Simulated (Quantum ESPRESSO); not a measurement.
Input and output of a self-consistent single point for SnO (Cmce, 8 atoms in the cell) (Quantum ESPRESSO).

Method of the run: PBEsol, GBRV 1.5 ultrasoft (PBESOL) pseudopotentials (plane waves; Quantum ESPRESSO).

```xyz
8
Lattice="2.7016 -2.7025 0.0000 2.7016 2.7025 0.0000 0.0000 0.0000 10.0901" Properties=species:S:1:pos:R:3 pbc="T T T"
Sn     2.7016    -1.2785     8.7164
Sn     2.7016     1.2785     1.3737
Sn     2.7016    -1.4239     3.6714
Sn     2.7016     1.4239     6.4187
O      1.3508    -0.0645     2.5225
O      4.0524     0.0645     7.5676
O      1.3508     0.0645     7.5676
O      4.0524    -0.0645     2.5225
```

Reference input (self-consistent single point, DFT, PBEsol, plane waves, GBRV 1.5 ultrasoft (PBESOL) pseudopotentials): ecutwfc = 40 Ry; ecutrho = 200 Ry; occupations = smearing; smearing = marzari-vanderbilt; degauss = 0.0147 Ry; potentials = {Sn: sn_pbesol_v1.4.uspp.F.UPF, O: o_pbesol_v1.2.uspp.F.UPF}; K_POINTS = automatic 5 5 2 0 0 0; conv_thr = 1e-10 Ry; mixing_beta = 0.7. This run's input differs from it in these lines:

```diff
@@ -19,3 +19,3 @@
 &electrons
-   conv_thr = 1.0d-10,
+   conv_thr = 7.3e-03,
    mixing_beta = 0.7,
```

Log, with long lists cut:

```
     Self-consistent Calculation

     iteration #  1     ecut=    40.00 Ry     beta= 0.70

     total energy              =    -763.82717522 Ry
     estimated scf accuracy    <       2.57250374 Ry

     iteration #  2     ecut=    40.00 Ry     beta= 0.70

     total energy              =    -764.36585343 Ry
     estimated scf accuracy    <       1.16864614 Ry

     iteration #  3     ecut=    40.00 Ry     beta= 0.70

     total energy              =    -764.65663192 Ry
     estimated scf accuracy    <       0.45369548 Ry

     iteration #  4     ecut=    40.00 Ry     beta= 0.70
     End of self-consistent calculation

     the Fermi energy is     9.5718 ev

     WARNING: integrated charge=    80.00107396, expected=    80.00000000

!    total energy              =    -764.72748915 Ry
     estimated scf accuracy    <       0.00358246 Ry
     smearing contrib. (-TS)   =       0.00001344 Ry
     internal energy E=F+TS    =    -764.72750259 Ry

     convergence has been achieved in   4 iterations

     Forces acting on atoms (cartesian axes, Ry/au):

     atom    1 type  1   force =    -0.00000000    0.00063878    0.03668635
     atom    2 type  1   force =     0.00000000   -0.00063878   -0.03668635
     atom    3 type  1   force =     0.00000000   -0.00063878    0.03668635
     atom    4 type  1   force =     0.00000000    0.00063878   -0.03668635
   [... lines left out ...]
     Total force =     0.073385     Total SCF correction =     0.182534
   [... lines left out ...]
     SCF correction compared to forces is large: reduce conv_thr to get better values

          total   stress  (Ry/bohr**3)                   (kbar)     P=       87.73
   0.00053707   0.00000000   0.00000000           79.01        0.00        0.00
   0.00000000   0.00053661   0.00000000            0.00       78.94        0.00
   0.00000000   0.00000000   0.00071547            0.00        0.00      105.25

   JOB DONE.
```

The run met its very loose threshold in 4 iterations, with forces and stress still far from converged. Against the reference run the free energy goes up by 7.1 meV/atom, the pressure goes from -0.81 to 8.77 GPa, the largest force goes from 0.179 to 0.943 eV/Å and the gap on the mesh hardly changes (0.791 to 0.795 eV). The full log also holds: “WARNING: integrated charge=    80.00107396, expected=    80.00000000”. The full log also holds: “SCF correction compared to forces is large: reduce conv_thr to get better values”.

The starting cell comes from a database of computed structures (which also holds hypothetical and non-ambient phases and stackings), without a prior relaxation at this level. Its lattice was rescaled by a random factor within 2.5 % of one. The pressure of about 9 GPa is an artefact of the loose conv_thr and says nothing about the cell's volume: the tightly converged reference run gives -0.81 GPa for the same cell.
